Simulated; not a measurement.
Cubic perovskite KZnF3 was calculated with PBEsol (plane waves, PAW).

Numerical settings: plane-wave cutoff 520 eV, 8×8×8 k mesh, Fermi–Dirac smearing 0.01 eV, scalar-relativistic PAW data made under PBE.

The cell is scaled about its equilibrium volume:

```csv
V (Å³/atom),P (GPa),direct gap at Γ (eV),smallest gap on the k mesh (eV)
12.509,5.71,6.054,3.872
12.776,3.59,5.869,3.816
13.042,1.69,5.693,3.762
13.308,0.00,5.523,3.710
13.574,-1.51,5.361,3.660
13.840,-2.85,5.206,3.612
14.106,-4.05,5.056,3.564
```

The fundamental gap (3.71 eV at the equilibrium volume, with added k points) lies elsewhere than Γ–Γ.

Note: the relaxation could not lower the start's symmetry, so the cell can be a saddle point above a distorted one.

The program is a first-principles code.
